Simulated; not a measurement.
## A computed series for Mg2FeH6: pressure series

Base system: Mg$_{2}$FeH$_{6}$ (space group Fm-3m, No. 225; a = 6.359 Å; non-magnetic).

Cell and atoms are relaxed at each pressure.

Level of theory: r2SCAN (PAW; 500 eV plane waves; without spin-orbit coupling).

```
P (GPa)  V (Å³/atom)
-------  -----------
-2.00          7.320
-1.00          7.229
1.79           7.000
4.19           6.828
8.99           6.535
17.99          6.107
29.98          5.686
45.00          5.295
60.00          4.995
```

Q: Fit a third-order Birch–Murnaghan equation of state.

A: Least squares on P(V) = (3B₀/2)[(V₀/V)^(7/3) − (V₀/V)^(5/3)]·[1 + (3/4)(B₀′ − 4)((V₀/V)^(2/3) − 1)] gives V₀ = 7.14 Å³/atom, B₀ = 85 GPa and B₀′ = 3.8.

Between the base and pressure 9 GPa the gap moves from 2.48 eV to 2.56 eV, a mean slope of 9.5 meV/GPa.

Load acts through the strain it causes; cell and atoms are relaxed under it. Stability against distortions was not tested. Competing high-pressure phases were not computed. Starting moments died away, wholly or in part, for the base; another magnetic solution may exist. The final runs are not spin-polarised.
